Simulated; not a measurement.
rock salt CaO, (001) cell, strained to NaF (held in plane at the lattice of NaF): strain -2.71 and -2.71 % in plane, +1.65 % along the normal after relaxing.

```
CELL_PARAMETERS angstrom
      3.32374     0.00000     0.00000
      0.00000     3.32374     0.00000
      0.00000     0.00000     4.91072
ATOMIC_POSITIONS crystal
  Ca 0.00000 0.00000 0.00000
  O  0.50000 0.50000 0.00000
  Ca 0.50000 0.50000 0.50000
  O  0.00000 0.00000 0.50000
```

Values marked by level come from PBE (plane waves to 420 eV, PAW); HSE06 (plane waves to 420 eV, PAW). Geometries and values that name no level are of the first. Scalar-relativistic, without spin–orbit coupling; PBE gaps are too small against experiment. Its k-point mesh 9×9×6, Fermi–Dirac width 0.01 eV. HSE06 ran on meshes of its own (6×6×4); its edges and gaps are taken over the mesh and over extra points off it, mostly where PBE has its edges.

All levels ran on one geometry.

| level | mesh | gap (eV) | valence edge over the mean potential (eV) | conduction edge (eV) |
|---|---|---|---|---|
| PBE | 9×9×6 | 3.58 | 4.09 | 7.67 |
| HSE06 | 6×6×4 | 5.25 | 3.00 | 8.25 |
